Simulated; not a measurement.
Consider the following.

End structure of the (111)A surface of zinc-blende InP, In-terminated, OH on every top atom (bottom of the slab: 3 H on 4 bottom sites):

```
CELL_PARAMETERS angstrom
      8.42871     0.00000     0.00000
     -4.21436     7.29948     0.00000
      0.00000     0.00000    31.50000
ATOMIC_POSITIONS crystal
  P  0.00241 0.99769 0.30868
  P  0.49549 0.99769 0.30868
  P  0.00241 0.50459 0.30868
  P  0.50010 0.50000 0.29215
  In 0.34650 0.19279 0.33039
  In 0.83343 0.16665 0.33101
  In 0.34650 0.65359 0.33039
  In 0.80731 0.65360 0.33039
  P  0.33333 0.16667 0.41236
  P  0.83333 0.16667 0.41236
  P  0.33333 0.66667 0.41236
  P  0.83333 0.66667 0.41236
  In 0.16667 0.33333 0.43967
  In 0.66667 0.33333 0.43967
  In 0.16667 0.83333 0.43967
  In 0.66667 0.83333 0.43967
  P  0.16649 0.33308 0.52132
  P  0.66702 0.33308 0.52132
  P  0.16694 0.83329 0.52133
  P  0.66700 0.83353 0.52132
  In 0.00012 0.99996 0.54980
  In 0.50043 0.00001 0.54983
  In 0.00013 0.49982 0.54981
  In 0.50017 0.49986 0.54957
  P  0.00137 0.00037 0.63073
  P  0.50136 0.00034 0.63077
  P  0.00138 0.50059 0.63074
  P  0.50123 0.50026 0.63051
  In 0.33360 0.16668 0.65978
  In 0.83366 0.16662 0.65984
  In 0.33362 0.66629 0.65979
  In 0.83315 0.66637 0.65975
  H  0.99806 0.00205 0.26346
  H  0.50419 0.00204 0.26346
  H  0.99807 0.49591 0.26346
  O  0.28535 0.14219 0.72290
  H  0.39826 0.19977 0.73935
  O  0.78623 0.14251 0.72299
  H  0.89946 0.19987 0.73933
  O  0.28562 0.64081 0.72291
  H  0.39858 0.69554 0.73933
  O  0.78311 0.64102 0.72281
  H  0.89553 0.69813 0.73944
```

Slab: 43 atoms, 15.3 Å thick at the start with caps and adatoms; k 3x3x1, smearing 0.025 eV, dipole-corrected; single point; no symmetry held, on the structure that PBE left; spin-polarised, no spin-orbit, no U. The slab shows no gap on its mesh. The starting moment vanished. The program's check for a lower electronic state was not made. It is one candidate, not shown to be the stable structure of the face.

What work function of the top face does r2SCAN, at the PBE geometry and the start's symmetry give?

7.11 eV
